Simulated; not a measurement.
Base system: BaTiO$_{3}$ in the cubic perovskite structure (space group Pm-3m, No. 221; a = 3.970 Å).

It is then changed as follows: Sr takes the place of Ba on all its sites; the structure is relaxed again.

Levels (PAW): PBEsol (420 eV, scalar-relativistic without spin-orbit coupling); r2SCAN (500 eV, no SOC).

The geometry is relaxed with PBEsol.

| Property | Result |
|---|---|
| PBEsol lowest conduction level above the VBM at special points | Γ 1.85 eV; X 2.03 eV; M 3.87 eV; R 4.57 eV |
| PBEsol smallest direct gap | 2.19 eV |
| PBEsol gap character | indirect, R → Γ |

Problem. Predict the lowest conduction level above the VBM at special points, smallest direct gap and gap character from r2SCAN.

Solution. The lowest conduction level above the VBM at special points becomes Γ 2.29 eV; X 2.45 eV; M 4.23 eV; R 4.93 eV (PBEsol: Γ 1.85 eV; X 2.03 eV; M 3.87 eV; R 4.57 eV); the smallest direct gap rises by 0.455 eV to 2.65 eV; the gap character remains indirect, R → Γ.

Single points use the geometry relaxed with PBEsol. No phonon test of stability was made. The final runs are not spin-polarised. Many cubic perovskites are stable only at high temperature; tilts and polar distortions were not tested. This is not the structure that BaTiO3 has at room temperature and ambient pressure.
